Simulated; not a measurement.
Base system: BAs in the zinc blende structure (space group F-43m, No. 216; a = 4.809 Å). Axes: x, y, z lie along the cube axes.

Computed with PBE, without spin-orbit coupling.

For the base:

The valence-band top at Γ is 0.00, 0.00, 0.00 eV.

It is then changed as follows: the cell is compressed by 2.00 % along z with no lateral relaxation, atoms relaxed at fixed cell.

Problem. Estimate the effect on the energy relative to the base.

Solution. The energy grows by 4.7 meV/atom.

Problem. What happens to the stress?

Solution. The stress (xx, yy, zz, yz, xz, xy; compression positive) comes out as (1.42, 1.42, 5.47, 0.00, 0.00, 0.00) GPa.

Problem. How does this affect the valence-band top at Γ?

Solution. The valence-band top at Γ (three highest levels, from the VBM) goes from 0.00, 0.00, 0.00 eV to 0.00, -0.19, -0.19 eV.

The levels and masses belong to the bands next to the band gap. The cells carry an imposed strain or load. Stability against distortions was not tested.
